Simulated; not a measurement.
Take BaAg$_{2}$SnSe$_{4}$ (space group I222, No. 23) as the base.

```
CELL_PARAMETERS angstrom
     -3.53011     3.70513     4.15983
      3.53011    -3.70513     4.15983
      3.53011     3.70513    -4.15983
ATOMIC_POSITIONS crystal
  Ba 0.00000 0.00000 0.00000
  Ag 0.32226 0.82226 0.50000
  Ag 0.67774 0.17774 0.50000
  Sn 0.50000 0.50000 0.00000
  Se 0.52221 0.52974 0.40630
  Se 0.12344 0.11591 0.59370
  Se 0.47779 0.88409 0.00753
  Se 0.87656 0.47026 0.99247
```

Level of theory: DFT with PBEsol, PAW potentials and a 420 eV plane-wave cutoff, no SOC.

Base values:

| Item | Result |
|---|---|
| Volume per atom | 27.20 Å³ |

Perturbation: Sb takes the place of Sn on all its sites, then cell and atoms are relaxed.

**Question.** What happens to the volume per atom?

**Answer.** The volume per atom decreases by 0.036 Å³ (27.20 Å³ → 27.17 Å³).

Stability against distortions was not tested. As relaxed here, BaAg2SbSe4 is a hypothetical phase, not in the database extracts checked. The final runs are not spin-polarised. An odd electron count without spin: BaAg2SbSe4.
